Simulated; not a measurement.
```
CELL_PARAMETERS angstrom
      8.04167     0.01959     0.01777
      0.01959     8.03909     0.01783
      0.01761     0.01767     8.02555
ATOMIC_POSITIONS crystal
  Ba 0.00469 0.00373 0.00212
  Sr 0.00977 0.00752 0.50618
  Ba 0.00495 0.50464 0.00234
  Ba 0.00510 0.50450 0.50222
  Sr 0.50922 0.00749 0.00673
  Sr 0.50876 0.00756 0.50581
  Ba 0.50482 0.50452 0.00246
  Ba 0.50446 0.50431 0.50193
  Ti 0.26254 0.25579 0.25957
  Ti 0.26311 0.25612 0.75765
  Ti 0.26202 0.76477 0.25908
  Ti 0.26264 0.76460 0.75633
  Ti 0.76050 0.25619 0.26017
  Ti 0.76006 0.25695 0.75713
  Ti 0.75917 0.76458 0.25977
  Ti 0.75921 0.76475 0.75634
  O  0.25128 0.24137 0.99145
  O  0.24809 0.23932 0.49236
  O  0.24936 0.75120 0.99082
  O  0.24705 0.75187 0.49206
  O  0.74399 0.24139 0.99128
  O  0.74514 0.23877 0.49260
  O  0.74425 0.75202 0.99086
  O  0.74445 0.75298 0.49227
  O  0.24857 0.99481 0.24670
  O  0.24692 0.99485 0.73948
  O  0.24879 0.49067 0.24646
  O  0.24935 0.49090 0.74505
  O  0.74160 0.99484 0.24488
  O  0.74362 0.99496 0.74170
  O  0.74719 0.49094 0.24706
  O  0.74695 0.49122 0.74477
  O  0.99326 0.24149 0.24932
  O  0.99308 0.24148 0.74180
  O  0.99258 0.75141 0.24751
  O  0.99263 0.75220 0.74211
  O  0.49428 0.23927 0.24599
  O  0.49451 0.23874 0.74326
  O  0.49393 0.75227 0.24501
  O  0.49412 0.75327 0.74268
```

Calculation: PBE (plane waves to 420 eV, PAW). No spin–orbit coupling; the runs are not spin-polarised; PBE gaps are too small against experiment. Its k-point mesh 3×3×3, Fermi–Dirac width 0.01 eV.

Question: Give the composition and order of this alloy cell, and its volume, bond lengths and gap.

Answer: A 40-atom cell of (Sr,Ba)TiO3 started in the perovskite structure, site fractions Sr 0.375, Ba 0.625, short-range order +0.11 in the first shell of the mixed sites (0 is random, a negative value favours unlike neighbours), space group P1 at the end.
* **volume per atom**: 12.97 Å³
* **Ba–O bonds**: 2.862 Å on average, from 2.761 to 2.998 (60)
* **O–Ti bonds**: 2.015 Å on average, from 1.854 to 2.209 (48)
* **Ba–Ti distances (neighbouring cations, not bonds)**: 3.495 Å on average, from 3.403 to 3.607 (40)
* **O–Sr bonds**: 2.814 Å on average, from 2.667 to 3.017 (36)
* **check of the structure type**: not passed: over a tenth of the atoms count other neighbours than the ideal type within 1.2 times their shortest bond (scaled by covalent radii), so no mixing enthalpy is given. The cell is still a distorted perovskite: each Ti keeps six O neighbours but sits off the centre of its octahedron, all shifted roughly the same way, as in a ferroelectric
* **PBE gap over the mesh and listed points off it**: 2.46 eV
